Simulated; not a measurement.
System: SnS2 (P6₃mc, No. 186; cell taken from a computed entry). Method: PBE-D4 (PAW).

Run with plane-wave cutoff 500 eV, scalar-relativistic PAW data made under PBE.

Computed at the level's own relaxed cell.

### Question
Estimate the volume per atom, equilibrium lattice constant a and lattice parameter c that the calculation returns.

### Answer

* **volume per atom**: 22.60 Å³/atom
* **equilibrium lattice constant a**: 3.667 Å
* **lattice parameter c**: 11.644 Å

Note: the relaxation could not lower the start's symmetry, so the cell can be a saddle point above a distorted one.

Spin–orbit coupling is not included.

Computed values are for the static lattice.

Computing time: very roughly 90 core-seconds.
